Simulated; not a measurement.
A run: BaH2 in a hypothetical trigonal cell (P-3m1, not the known orthorhombic cotunnite-type phase) with a change (5 GPa uniaxial compression along z); r2SCAN+rVV10, PAW, 500 eV (no spin-orbit coupling).

Input:

Input:
```yaml
crystal:
  lattice:
    - [4.0888038989, 0, 0]
    - [-2.0444019494, 3.5410080475, 0]
    - [0, 0, 3.5016012957]
  atoms:
    - { symbol: Ba, position: [0, 0, 0] }
    - { symbol: H, position: [0.3333333333, 0.6666666667, 0.3525466315] }
    - { symbol: H, position: [0.6666666667, 0.3333333333, 0.6474533685] }
basis: { ecutwfc: 500, ecutrho_ratio: 4, xc_grid: 4, fft_grid_basis: typed }
kpoints: { mp_grid: { grid: [9, 9, 9] } }
hamiltonian:
  xc: r2scan
  dispersion: rvv10
  pseudopotentials: { kind: paw }
scf: { occupations: { method: fermi_dirac, width: 0.05 } }
relax: { f_tol: 0.005, max_steps: 50, cell: { stress_tol: 0.01, sigma_target: [0, 0, 5, 0, 0, 0] } }
output: { forces: true, stress: true }
checkpoint: { write: state.ck, write_every: 1000 }
```

Output (explanatory and most iteration lines left out):

```
Relaxation: its limit of steps is 50 (relax.max_steps)
Pseudopotential: Ba, paw, valence charge 10
Pseudopotential: H, paw, valence charge 1
Crystal: 3 atoms, lattice volume = 50.698 Å³
Basis set: ecut = 500 eV, 1315 PW (Γ), exchange–correlation on 120×120×108 points (64 copies of the dense FFT grid, shifted against one another)
Bands: 10, of which v1, the nominal top of the filled ones, is band 6 counted from 1 (5 counted from 0)
Symmetry: 12 space group operations
Space group: P-3m1 (ITA 164), of the structure as read, at distance tolerance 3.7e-5 Å
k-points: 88 of 729
Functional: x = r2scan, c = r2scan + rvv10(b = 11.95, C = 0.0093); τ floored in thin density (d = 2e-4 eV/Å³)
SCF iter   1: F=—  HF=-5995.310711 eV  |F-HF|=—  |Δ(HF+E_count)|=         —  Δρ=6.68e-3  dr2=4.35e-2  dr2_τ=4.01e-3  ethr=1.77e-3  ⟨swp⟩=7.9  Hψ=8163  notcnv=0
SCF iter   2: F=—  HF=-5995.356830 eV  |F-HF|=—  |Δ(HF+E_count)|=   4.61e-2  Δρ=1.90e-3  dr2=2.69e-3  dr2_τ=2.70e-4  ethr=3.62e-4  ⟨swp⟩=3.0  Hψ=2699  notcnv=0
SCF 1 converged in 6 iterations: F = -5995.357220 eV  dr2 = 3.06e-8
relax step   1: F+E_penalty+E_count = -5995.35721988 eV  Δ(F+E_penalty+E_count) = +0.000e0 eV  max|allowed force component| = 1.502e-3 eV/Å  Δτ_max = 0.0000 Å  P = -0.000 GPa  Ω = 50.698 Å³  (6 SCF iters, dr2 threshold 1.00e-7 eV, accepted)
[... steps on the carried basis left out ...]
relax step  10: F+E_penalty+E_count = -5995.31216493 eV  Δ(F+E_penalty+E_count) = +3.646e-6 eV  max|allowed force component| = 4.825e-5 eV/Å  Δτ_max = 0.0000 Å  P = +1.666 GPa  Ω = 45.570 Å³  stress off target by 9.25e-4 GPa  SCF on the basis re-selected at this cell (its energy is not comparable with the rows above)  (5 SCF iters)
SCF converged after 5 iterations
Free energy (F): -5995.312165 eV
Internal energy: -5995.312164 eV  (E = F + TS)
E sigma→0 (E₀):  -5995.312164 eV
Entropy (-TS):   -0.000001 eV (-0.000 meV/atom)
Fermi energy:    8.773974 eV
--- Forces (eV/Å), atoms counted from 1 ---
  atom   1  Ba     0.00000000     0.00000000     0.00000000
  atom   2  H      0.00000000    -0.00000000     0.00004825
  atom   3  H     -0.00000000     0.00000000    -0.00004825
--- Stress (GPa, compression-positive) ---
       -0.000863      -0.000000      -0.000000
       -0.000000      -0.000863      -0.000000
       -0.000000      -0.000000       4.999075
  P = ⅓ Tr σ = 1.6658 GPa (16.658 kbar)
--- Relaxed structure (8 steps of the walk, 8 accepted, 2 SCFs on fresh bases) ---
  cell:  # Å, volume = 45.5699 Å³
    - [4.027113603457355, -2.843207301521545e-11, 6.694752368997933e-18]
    - [-2.013556801704055, 3.4875826845341775, 6.694752369325379e-18]
    - [5.7333034671583e-18, 9.930372900490865e-18, 3.244586064528039]
  atoms:
    - { symbol: Ba, position: [5.006434015683167e-34, 7.591841583237183e-35, 1.1916971295285123e-34] }
    - { symbol: H, position: [0.33333333333333337, 0.6666666666666665, 0.40388902545044886] }
    - { symbol: H, position: [0.6666666666666665, 0.3333333333333333, 0.5961109745495511] }
```

sigma_target is in GPa, compression positive, in the order xx, yy, zz, yz, xz, xy. Relaxations keep the symmetry that start and load share; stability was not tested.
